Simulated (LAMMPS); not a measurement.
Molecular dynamics of ZnS (zinc blende), 4096 atoms, at 100 K and 0 GPa, heated as the crystal.

Model: classical MD, pair style sw, file CdTeZnSeHgS0.sw (LAMMPS).

Starting crystal:

ZnS is modelled in the cubic space group F-43m (No. 216), the zinc blende structure, Pearson symbol cF8. Conventional cell: a = 5.410 Å, b = 5.410 Å, c = 5.410 Å, α = 90.00°, β = 90.00°, γ = 90.00°. Zn on 4a is coordinated by 4 S at 2.343 Å (tetrahedral). S on 4d has 4 Zn at 2.343 Å (tetrahedral). (Neighbours: up to the widest gap in distance over summed covalent radii, below 1.35, at either atom; cation-cation and far metal-metal contacts left out.)

Q: Estimate the state found, the volume per atom, the density for this model.

A: state found: crystal; no diffusion seen in 30 ps; volume per atom: 19.8638 ± 0.0001 Å³; density: 4.0728 ± 0.0001 g/cm³.
